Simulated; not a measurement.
Base system: CsPbBr$_{3}$ in the cubic perovskite structure (space group Pm-3m, No. 221; a = 5.872 Å). Axes: x, y, z lie along the cube axes.

All numbers come from PBEsol (PAW, scalar-relativistic without spin-orbit coupling).

Strains are applied to the cell and any free atomic positions relax; under biaxial strain the out-of-plane vector relaxes too.

One change was made to it. Results:

```csv
quantity,base,after
band gap,1.43 eV,1.35 eV
electron mass,–,"0.076 mₑ out of plane, 0.72 mₑ in plane (at A, which is R in the cubic cell)"
```

What was done to the base?
A) biaxial strain −0.60 %, plane normal [001], relaxed out of plane
B) biaxial strain −3.00 %, plane normal [001], relaxed out of plane
C) biaxial strain −1.80 %, plane normal [001], relaxed out of plane
D) biaxial strain −1.20 %, plane normal [001], relaxed out of plane
E) biaxial strain −2.40 %, plane normal [001], relaxed out of plane

A, biaxial strain −0.60 %, plane normal [001], relaxed out of plane. For comparison, the band gap in the other runs: biaxial strain −1.80 %, plane normal [001], relaxed out of plane gives 1.18 eV; biaxial strain −3.00 %, plane normal [001], relaxed out of plane gives 0.98 eV; biaxial strain −1.20 %, plane normal [001], relaxed out of plane gives 1.27 eV; biaxial strain −2.40 %, plane normal [001], relaxed out of plane gives 1.08 eV.

Spin-orbit coupling, missing from these runs, strongly lowers the gap of lead halide perovskites and mixes the Pb p states at the conduction-band edge, so the gaps and the large anisotropy of the electron mass hold only for the scalar-relativistic level. Effective masses come from finite differences of ±0.01 Å⁻¹. No phonon test of stability was made. Many cubic perovskites are stable only at high temperature; tilts and polar distortions were not tested. This is not the structure that CsPbBr3 has at room temperature and ambient pressure.
